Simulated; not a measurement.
Base system: AlAs in the zinc blende structure (space group F-43m, No. 216; a = 5.675 Å). Axes: x, y, z lie along the cube axes.

The values are results of PBEsol (PAW, spin-orbit coupling left out), not measurements.

One thing is altered: a pure shear with ε_xz = ε_zx = 0.0336; the atoms relax in the strained cell.

Problem. Predict the stress tensor and what it implies for the stiffness.

Solution. Stress of the strained cell less that of the base (GPa, compression positive):
```
   0.13    0.00   -3.47
   0.00   -0.10    0.00
  -3.47    0.00    0.13
```

Then −Δσ/γ with γ = 2ε = 0.0672 gives secant stiffness values (nonlinear terms included at this strain): C55 ≈ 52 GPa.

As a check, the harmonic strain energy −½ V₀ Δσ:ε is 17 meV/atom; the computed energy rise is 17 meV/atom.

No phonon test of stability was made.
